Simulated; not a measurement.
## Predicting one run from its neighbours: the energy against the vacuum, the (001) slab of KBr (cut from a parent of space group no. 225; 8 atoms in the cell)

```xyz
8
Lattice="4.6436 0.0000 0.0000 -4.6436 4.6436 0.0000 0.0000 0.0000 39.8505" Properties=species:S:1:pos:R:3 pbc="T T T"
Br     2.3218     2.3218    18.2835
Br     0.0000     0.0000    15.0000
Br     2.3218     2.3218    24.8505
Br     0.0000     0.0000    21.5670
K      0.0000     0.0000    18.2835
K      2.3218     2.3218    15.0000
K      0.0000     0.0000    24.8505
K      2.3218     2.3218    21.5670
```

Method: PBE (plane waves, PAW).

Base settings: basis.ecutwfc = 420 eV; kpoints.mp_grid.grid = 5 5 1; hamiltonian.xc = pbe; hamiltonian.pseudopotentials = {kind: paw} (the program's default PAW files); scf.occupations.method = fermi_dirac; scf.occupations.width = 0.01 eV.

The last step of the ladder, which sets the zero, is vacuum between outermost atoms (Å) = 30.0.

The starting cell has typed, rounded lattice constants, without a prior relaxation at this level. The slab is cut from that crystal, and its faces are unrelaxed. Its lattice was rescaled by up to half a per cent. Spin polarisation is off, though cut faces can carry moments; a gap of a slab can lie between surface states.

The differences are negative here: closer images bind.

An empirical form: the interaction of two facing surfaces decays exponentially with the gap, by the tails of the wave functions or, on ionic faces, by the in-plane pattern of charges: ln|ΔF| = a + b·d. One k-point is taken across the vacuum.

| vacuum (Å) | size of F less the last step's (meV/atom) | ln of it |
|---|---|---|
| 4.0 | 20.62 | 3.026 |
| 5.0 | 6.07 | 1.803 |
| 6.0 | 1.58 | 0.457 |
| 7.0 | ? | ? |
| 8.0 | 0.10 | -2.303 |

Q: Fit the line to the 4 rows given and predict the withheld one.

A: Means: x̄ = 5.7500, ȳ = 0.74575. Σ(x − x̄)(y − ȳ) = -11.72 and Σ(x − x̄)² = 8.750, so b = -1.339 and a = ȳ − b·x̄ = 8.4450; the decay length is 0.75 Å. The largest residual of the fitted rows is 0.063. At x = 7.0 the line gives -0.928, that is 0.40 meV/atom. The run gave 0.40 meV/atom, a miss of 0.00 meV/atom (0 %). The table is a window of a longer ladder. The rows were chosen because the form fits them, the withheld one included, so this shows the method and is no test of the form.

Left out of this page: 7 runs of the series outside the window shown, repeating another row's setting, or not comparable.

Keys are those of the program.
